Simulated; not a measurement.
Band offsets of NaI less SrTe at a (110) junction, both in the rock salt type on the lattice of SrTe, plain interfaces, from a 7/7 superlattice relaxed at PBE. Every level ran on that geometry; hybrids on coarser meshes.

Values marked by level come from PBE (plane waves to 420 eV, PAW); r2SCAN (plane waves to 500 eV, PAW); HSE06 (plane waves to 420 eV, PAW). Geometries and values that name no level are of the first. Spin–orbit coupling is left out; with elements this heavy it can move edges by tenths of an eV. Its k-point mesh 5×4×1, Fermi–Dirac width 0.01 eV. HSE06 ran on meshes of its own (4×3×4, 4×3×5, 4×3×1); its edges and gaps are taken over the mesh and over extra points off it, mostly where PBE has its edges.

| level | valence offset (eV) | conduction offset (eV) | alignment |
|---|---|---|---|
| PBE | -1.33 | +0.26 | type I |
| r2SCAN | -1.40 | +0.54 | type I |
| HSE06 edges, PBE line-up | … | … | … |
| HSE06 | … | … | – |

### Question
Some entries are withheld; supply them.

### Answer

- HSE06 edges, PBE line-up, valence offset (eV): -1.53
- HSE06 edges, PBE line-up, conduction offset (eV): +0.35
- HSE06 edges, PBE line-up, alignment: type I
- HSE06, valence offset (eV): -1.51
- HSE06, conduction offset (eV): +0.37

Against the last row, PBE's valence offset differs by +0.18 eV and its conduction offset by -0.11 eV (PBE less that row).
